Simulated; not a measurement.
Given:

```yaml
crystal:
  lattice:
    - [3.72937, 0.00000, 0.00000]
    - [0.00000, 3.72937, 0.00000]
    - [0.00000, 0.00000, 6.14545]
  atoms:
    - { symbol: Bi, position: [0.00000, 0.50000, 0.78923] }
    - { symbol: Bi, position: [0.50000, 0.00000, 0.21077] }
    - { symbol: O, position: [0.00000, 0.00000, 0.00000] }
    - { symbol: O, position: [0.50000, 0.50000, 0.00000] }
    - { symbol: F, position: [0.50000, 0.00000, 0.64934] }
    - { symbol: F, position: [0.00000, 0.50000, 0.35066] }
```

A single point on BiOF with a change (pressure 0.7 GPa), its geometry relaxed with PBEsol.

Computed with plane-wave PAW DFT at the PBEsol level (unnamed code 420 eV), with spin-orbit coupling. k-mesh 9×9×6 (Γ-centred); smearing 0.05 eV (Fermi–Dirac).

### Question
Estimate the gap character.

### Answer
Direct at Z.

### Question
What band gap does the calculation give?

### Answer
2.77 eV.

Single points use the geometry relaxed with PBEsol. Load acts through the strain it causes; cell and atoms are relaxed under it. No phonon test of stability was made. The cell was made from BiOF (space group P4/nmm, No. 129) by this change: pressure 0.7 GPa.
